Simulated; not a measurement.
The parent structure is MoS$_{2}$ in the 3R-MoS2 type structure (space group R3m, No. 160; a = 3.175 Å, c = 18.585 Å (hexagonal axes); layered, stacked along the Cartesian z axis).

The values are results of r2SCAN+rVV10 (PAW, no SOC), not measurements.

For the base:

| Item | Value |
|---|---|
| Band gap | 1.02 eV |
| Gap character | indirect, T → k = (0.167, -1/2, -0.167) in the run's primitive reciprocal basis |
| Hole mass | 0.85 mₑ along k, 0.69 mₑ across (at T) |

Perturbation: an isotropic linear strain of −1.00 %, atoms relaxed at fixed cell.

### Question
What does the calculation give for the band gap, gap character, hole mass and energy relative to the base after the change?

### Answer
The band gap decreases by 0.036 eV to 0.99 eV; the gap character goes from indirect, T → k = (0.167, -1/2, -0.167) in the run's primitive reciprocal basis to indirect, T → Γ–S₀ (56 % along); the hole mass becomes 0.82 mₑ along k, 0.70 mₑ across (at T) (base: 0.85 mₑ along k, 0.69 mₑ across (at T)); the energy increases by 4.0 meV/atom.

Effective masses come from finite differences of ±0.01 Å⁻¹. Along k means along the line from Γ to the band edge. Gaps are Kohn–Sham eigenvalue differences; semilocal functionals usually give less than the measured gap. No phonon test of stability was made.
